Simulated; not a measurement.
**VO2, pressure series**

Start from VO2 in the rutile structure (space group P4_2/mnm, No. 136; a = 4.584 Å, c = 2.839 Å; ferromagnetic).

Cell and atoms are relaxed at each pressure.

Computed with PBE, PAW, 420 eV (scalar-relativistic without spin-orbit coupling), earlier PAW set.

Notes on the quantities. enthalpy: H = E + PV relative to the base's energy.

```tsv
variant	enthalpy	density
base	–	4.62 g/cm³
pressure −2 GPa	-0.12 eV/atom	4.58 g/cm³
pressure −1 GPa	-0.06 eV/atom	4.60 g/cm³
pressure 0.9 GPa	+0.06 eV/atom	4.64 g/cm³
pressure 2.1 GPa	+0.13 eV/atom	4.66 g/cm³
pressure 4.5 GPa	+0.28 eV/atom	4.71 g/cm³
pressure 9 GPa	+0.55 eV/atom	(withheld)
pressure 15 GPa	+0.90 eV/atom	4.89 g/cm³
pressure 22.5 GPa	+1.34 eV/atom	5.01 g/cm³
pressure 30 GPa	+1.76 eV/atom	5.12 g/cm³
```

**Question.** What belongs in the blanks?

**Answer.** 
- pressure 9 GPa, density: 4.79 g/cm³

The magnetic state is the one reached from the starting moments; the real material's order can differ, and small cells can't hold many antiferromagnetic ones. Load acts through the strain it causes; cell and atoms are relaxed under it. No phonon test of stability was made. No other phases were tried under pressure. No Hubbard U is applied, and correlation can decide whether such a compound is a metal. The base started in Pnnm and relaxed to P4_2/mnm at this level.
